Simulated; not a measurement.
Consider a (111) superlattice of 4 double layers of AlAs and 5 of InP (both in the zinc blende type), in-plane lattice that of InP; the cell holds Al4As4In5P5. Slopes are taken along the normal that points from cation to anion in the bonds parallel to it. Offsets are the edge of InP less that of AlAs.

Levels used, each named beside its values: PBE (plane waves to 420 eV, PAW); HSE06 (plane waves to 420 eV, PAW). Geometries and values that name no level are of the first. No spin–orbit coupling; PBE gaps are too small against experiment. Its k-point mesh 9×9×1, Fermi–Dirac width 0.01 eV. HSE06 ran on meshes of its own (6×6×2); its edges and gaps are taken over the mesh and over extra points off it, mostly where PBE has its edges.

Predict its period, gap and band alignment.


* **period**: 30.20 Å
* **in-plane lattice vector**: 4.214 Å
* **strain of bulk AlAs held on this lattice, in plane and along the normal**: +4.04 %, then -1.83 %
* **PBE gap of the superlattice over the mesh and listed points off it**: 0.55 eV
* **slope of the mean potential energy in AlAs**: -0.8 MV/cm × e
* **slope of the mean potential energy in InP**: +0.7 MV/cm × e
* **valence offset, InP less AlAs (PBE)**: 0.00 eV
* **conduction offset, InP less AlAs (PBE)**: -0.57 eV
* **valence offset, InP less AlAs (HSE06 edges on the PBE line-up)**: +0.01 eV
* **conduction offset, InP less AlAs (HSE06 edges on the PBE line-up)**: -0.60 eV
